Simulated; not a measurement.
# Mg2Si under a change: pressure 2.1 GPa

The reference is Mg₂Si (space group Fm-3m, No. 225; a = 6.3379 Å).

Modification: cell and atoms relaxed at a pressure of 2.1 GPa.

Calculations: Kohn–Sham DFT with the r2SCAN functional, run with PAW and 500 eV plane waves, spin-orbit coupling left out. Γ-centred 9×9×9 mesh, Fermi–Dirac width 0.05 eV.

| quantity | base | changed | shift |
|---|---|---|---|
| volume per atom | 21.22 Å³ | 20.52 Å³ | -0.70 Å³ |
| density | 2.00 g/cm³ | 2.07 g/cm³ | +0.07 g/cm³ |
| shortest interatomic distance | 2.744 Å | 2.714 Å | -0.0305 Å |
| enthalpy H = E + PV relative to the base's energy | – | +0.27 eV/atom | – |
| band gap | 0.45 eV | 0.41 eV | -0.04 eV |
| gap character | indirect, Γ → X | indirect, Γ → X | – |
| smallest direct gap | 2.48 eV | 2.49 eV | +0.01 eV |
| mean gap deformation potential ΔEg/Δln V | – | +1.1 eV | – |
| electron mass | 0.56 mₑ along k, 0.19 mₑ across (at X) | 0.56 mₑ along k, 0.19 mₑ across (at X) | – |
| hole mass (degenerate bands, along [100]) | 0.17, 0.34, 0.34 mₑ (at Γ) | 0.18, 0.34, 0.34 mₑ (at Γ) | – |
| valley order (the lowest conduction-band minima on the path, energy above the VBM, named in the base's zone) | X along ⟨100⟩ 0.45 eV; L along ⟨111⟩ 1.76 eV | X along ⟨100⟩ 0.41 eV; L along ⟨111⟩ 1.89 eV | – |

Load acts through the strain it causes; cell and atoms are relaxed under it. Effective masses come from finite differences of ±0.01 Å⁻¹. Along k means along the line from Γ to the band edge. No phonon test of stability was made.
